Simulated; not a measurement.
Start from BaTiO$_{3}$ in the cubic perovskite structure (space group Pm-3m, No. 221; a = 4.019 Å).

All numbers come from PBE/PAW, scalar-relativistic without spin-orbit coupling.

For the base:

Gap between the host's bands: 1.78 eV
Gap character: indirect, R → Γ

Perturbation: electron doping at 2.0×10^22 cm⁻³ (1.30 per cell), with a uniform compensating background at fixed cell and a 300 K Fermi–Dirac width.

Task: What does the calculation give for the gap between the host's bands after the change?

Result: The gap between the host's bands rises by 1.48 eV to 3.26 eV.

Task: Predict the new Fermi level from band edge.

Result: The Fermi level relative to the doped band's edge (positive inside the band; to 0.05 eV) is +1.05 eV.

Task: Estimate the effect on the gap character.

Result: The gap character goes from indirect, R → Γ to direct at Γ.

Carriers are added with a uniform compensating background; total energy and stress of such cells depend on the potential's zero and are not compared; many-body gap narrowing is missing at this level. Stability against distortions to lower symmetry was not tested. All final runs are without spin polarisation. Many cubic perovskites are stable only at high temperature; tilts and polar distortions were not tested. This is not the structure that BaTiO3 has at room temperature and ambient pressure.
